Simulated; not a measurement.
# Pressure series in SnO2

Take SnO₂ in the rutile structure (space group P4_2/mnm, No. 136) as the base.

```
CELL_PARAMETERS angstrom
      4.72236     0.00000     0.00000
      0.00000     4.72236     0.00000
      0.00000     0.00000     3.19034
ATOMIC_POSITIONS crystal
  Sn 0.00000 0.00000 0.00000
  Sn 0.50000 0.50000 0.50000
  O  0.30607 0.30607 0.00000
  O  0.80607 0.19393 0.50000
  O  0.19393 0.80607 0.50000
  O  0.69393 0.69393 0.00000
```

Cell and atoms are relaxed at each pressure.

The values are results of LDA, PAW, 420 eV (scalar-relativistic without spin-orbit coupling), not measurements.

Candidates:
(a) pressure 15 GPa
(b) pressure −1 GPa
(c) pressure 2.1 GPa
(d) pressure 4.5 GPa

Before the change:

The band gap is 1.16 eV.

Order them by band gap, highest first.

(a) pressure 15 GPa (1.88 eV), (d) pressure 4.5 GPa (1.39 eV), (c) pressure 2.1 GPa (1.27 eV), (b) pressure −1 GPa (1.11 eV)

Load acts through the strain it causes; cell and atoms are relaxed under it. Whether these cells are dynamically stable was not tested. No other phases were tried under pressure.
